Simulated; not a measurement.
Results of G0W0@PBEsol+SOC (plane waves, hard PAW, contour deformation, complete-basis limit, spin–orbit shift from PBEsol) for antifluorite Li₂Se.

Numerical settings: largest k mesh 10×10×10 (not extrapolated in the mesh).

The cell has the measured lattice: a = 6.002 Å, b = 6.002 Å, c = 6.002 Å, α = 90.00°, β = 90.00°, γ = 90.00°.

Task: Predict the band gap.

Result: 
band gap: 4.46 eV

Note: spin–orbit coupling enters as the shift of the gap found with a semilocal functional; cell and atoms aren't relaxed at this level.

Cost on a shared machine: about 3 core-hours (a rough figure).
